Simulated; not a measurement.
Take V2GeC (space group P6_3/mmc, No. 194; a = 2.9690 Å, c = 12.0869 Å; a cell from a computed database, its experimental status unchecked) as the base.

Computed with plane-wave PAW DFT at the PBEsol level (unnamed code 420 eV), spin-orbit coupling left out.

Before the change:

The c/a ratio comes out as 4.071 and the volume per atom comes out as 11.53 Å³.

One thing is altered: cell and atoms relaxed at a pressure of 10 GPa.

Question: What does the calculation give for the c/a ratio after the change?

Answer: The c/a ratio rises by 0.008 (4.071 → 4.079).

Question: What does the calculation give for the volume per atom after the change?

Answer: The volume per atom shrinks by 0.508 Å³ (11.53 Å³ → 11.03 Å³).

Load acts through the strain it causes; cell and atoms are relaxed under it. Stability against distortions was not tested. No other phases were tried under pressure. Seeded moments were not kept for the base. All final runs are without spin polarisation.
